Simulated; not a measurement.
## How the cohesive energy of L1₂ (Cu3Au-type) Pd3Fe moves with the method

No measured value is used here.

```json
[
 {"level (code)": "LDA", "value (eV/atom)": "5.46", "cell (Å³/atom)": "13.58"},
 {"level (code)": "PBE", "value (eV/atom)": "4.11", "cell (Å³/atom)": "14.71"},
 {"level (code)": "PBEsol", "value (eV/atom)": "4.83", "cell (Å³/atom)": "14.01"},
 {"level (code)": "r²SCAN", "value (eV/atom)": "4.40", "cell (Å³/atom)": "14.39"},
 {"level (code)": "B3LYP (VWN-RPA form)", "value (eV/atom)": "2.87", "cell (Å³/atom)": "15.23"},
 {"level (code)": "HSE06", "value (eV/atom)": "3.41", "cell (Å³/atom)": "14.49"},
 {"level (code)": "PBE0", "value (eV/atom)": "3.39", "cell (Å³/atom)": "14.47"},
 {"level (code)": "r²SCAN0", "value (eV/atom)": "3.58", "cell (Å³/atom)": "14.31"},
 {"level (code)": "Hartree–Fock", "value (eV/atom)": "0.68", "cell (Å³/atom)": "16.50"}
]
```

Free atoms are spin-polarised, in the lowest state found; at levels without +SOC their spin–orbit coupling is left out. Spin-polarised runs: LDA (parallel moments), PBE (parallel moments), PBEsol (parallel moments), r²SCAN (parallel moments), B3LYP (VWN-RPA form) (parallel moments), HSE06 (parallel moments), PBE0 (parallel moments), r²SCAN0 (parallel moments), Hartree–Fock (parallel moments). B3LYP (VWN-RPA form), HSE06, PBE0, r²SCAN0, Hartree–Fock: the free atom's electronic state is in doubt. Hartree–Fock: the cell is over a tenth larger than the published one: the level's own overestimate first of all, though another phase or state, or a fault of the published cell, is possible. Each level is taken at its own relaxed cell. Cutoffs and k meshes differ between the levels. The program's density-functional and Hartree–Fock values are scalar-relativistic unless marked +SOC, with PAW data made under PBE.

The program is a code for electronic structure.
